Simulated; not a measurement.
## GaSb: energy against strain

GaSb (zinc blende, F-43m, 29.985 Å³/atom at rest) under an equal strain ε in the (111) plane with the normal axis free, as in a coherent film. PBE in a plane-wave DFT program (PAW, default set), 420 eV, 13×13×13 Γ-centred mesh, Fermi-Dirac smearing 0.05 eV; ions are relaxed within the symmetry of each cell.

Here s stands for strain and y for E less E0.

| strain (%) | E less E0 (meV/atom) |
|---|---|
| -1.25 | 3.20 |
| -0.83 | 1.40 |
| -0.42 | 0.36 |
| 0.00 | 0.00 |
| 0.42 | 0.34 |
| 0.83 | 1.32 |
| 1.25 | 2.97 |
| 2.50 | ? |

The 7 complete rows are fitted with a parabola, y against s. Least squares gives y = 0.001 - 0.0746·s + 1.9737·s². Residuals (row less fit): 0.022, -0.023, -0.020, -0.001, 0.022, 0.021, -0.022; standard error 0.027 (degrees of freedom: 4). Twice the quadratic coefficient over the volume, 2 × 1.9737 meV × 10⁴ × 0.1602 / 29.985 Å³, is twice the biaxial elastic modulus of this plane = 211 ± 1.8 GPa.

Question: Estimate the missing y (s = 2.50); what did the run itself give?

Answer: y = 0.001 - 0.0746 × 2.50 + 1.9737 × 2.50² = 12.150 meV/atom. The calculation gives 11.41 meV/atom, 0.740 meV/atom below the prediction (6.5 % of the range of y in the table). The row lies outside the fitted rows, so this is an extrapolation. From the scatter of the fitted rows alone, a prediction at this place has a standard error of 0.102 meV/atom, so the miss is 7.3 times that.

One order more, fitted to all 13 runs of the series, follows each within 0.01, so the miss is the next term of a smooth law. This level leaves no gap over 0.05 eV at strain -1.25, -0.83, -0.42, 0.00, 0.42, 0.83, 1.25, 2.50, where the mesh may be coarse. Rows are the converged runs of the series near zero and its far end; series whose fitted rows scatter by over a few per cent of the range, as at a crossing or softening among them, aren't shown in this form. Most that stay on the fit to the last digits aren't either.
